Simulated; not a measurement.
# Heterobilayers with SnS2

Plane-wave PAW runs of the program at PBE+D3(BJ), 420 eV, without spin–orbit coupling; bilayers in 1×1 cells each in the registry named, which need not be the lowest; interaction energies of the frozen layers; gaps on sampled points. Unlike sheets are strained to one cell, and sheets marked ML, silicene, germanene, stanene, blue-P, arsenene, antimonene, bismuthene, InS, InTe and GaTe are predicted or substrate-bound forms, here free.

| bilayer | spacing (Å) | interaction (meV/Å²) | PBE gap (eV) | HSE06 gap (eV) |
|---|---|---|---|---|
| GaS on SnS2, antiparallel, shifted by (1/3,2/3); SnS2 octahedral (1T); facing atoms over hollows or bridges | 2.95 | -18.3 | [?] | [?] |
| ZrS2 on SnS2, parallel; SnS2 octahedral (1T); ZrS2 octahedral (1T); facing atoms over hollows or bridges | [?] | [?] | [?] | 1.90 |
| PtSe2 on SnS2, parallel; SnS2 octahedral (1T); PtSe2 octahedral (1T); facing atoms over hollows or bridges | 2.70 | -25.0 | 0.37 | 1.00 |
| CaF2-ML on SnS2, parallel, shifted by (1/3,2/3); SnS2 octahedral (1T); facing atoms over hollows or bridges | 2.55 | -17.7 | 1.61 | 2.43 |
| SnS2 on HfS2, parallel; HfS2 octahedral (1T); SnS2 octahedral (1T); facing atoms over hollows or bridges | 2.89 | -21.5 | 1.11 | 1.94 |
| SnS2 on ZrSe2, parallel; ZrSe2 octahedral (1T); SnS2 octahedral (1T); facing atoms over hollows or bridges | 2.81 | -22.9 | 0.27 | 0.92 |
| GaSe on SnS2, parallel; SnS2 octahedral (1T); facing atoms over hollows or bridges | [?] | [?] | [?] | 1.49 |

Question: Complete the blanks.

Answer: 
- GaS on SnS2, antiparallel, shifted by (1/3,2/3); SnS2 octahedral (1T); facing atoms over hollows or bridges, PBE gap (eV): 0.91
- GaS on SnS2, antiparallel, shifted by (1/3,2/3); SnS2 octahedral (1T); facing atoms over hollows or bridges, HSE06 gap (eV): 1.65
- ZrS2 on SnS2, parallel; SnS2 octahedral (1T); ZrS2 octahedral (1T); facing atoms over hollows or bridges, spacing (Å): 2.85
- ZrS2 on SnS2, parallel; SnS2 octahedral (1T); ZrS2 octahedral (1T); facing atoms over hollows or bridges, interaction (meV/Å²): -21.6
- ZrS2 on SnS2, parallel; SnS2 octahedral (1T); ZrS2 octahedral (1T); facing atoms over hollows or bridges, PBE gap (eV): 1.09
- GaSe on SnS2, parallel; SnS2 octahedral (1T); facing atoms over hollows or bridges, spacing (Å): 3.02
- GaSe on SnS2, parallel; SnS2 octahedral (1T); facing atoms over hollows or bridges, interaction (meV/Å²): -19.8
- GaSe on SnS2, parallel; SnS2 octahedral (1T); facing atoms over hollows or bridges, PBE gap (eV): 0.79
